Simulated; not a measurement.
**Al2Au, response to strain**

Base system: Al2Au (space group Fm-3m, No. 225; a = 6.003 Å; relaxed with 0.1 eV smearing). Axes: x, y, z lie along the cube axes.

Strains are applied to the cell and any free atomic positions relax; under biaxial strain the out-of-plane vector relaxes too.

Method: PBEsol (PAW, spin-orbit coupling left out).

Candidates:
(a) biaxial strain +2.08 %, plane normal [111], relaxed out of plane
(b) biaxial strain +0.83 %, plane normal [111], relaxed out of plane
(c) biaxial strain +2.50 %, plane normal [111], relaxed out of plane

Notes on the quantities. energy relative to the base: free energy F.

### Question
Order them by energy relative to the base, highest first.

### Answer
(c) biaxial strain +2.50 %, plane normal [111], relaxed out of plane (+14 meV/atom), (a) biaxial strain +2.08 %, plane normal [111], relaxed out of plane (+9.5 meV/atom), (b) biaxial strain +0.83 %, plane normal [111], relaxed out of plane (+1.5 meV/atom)

No phonon test of stability was made.
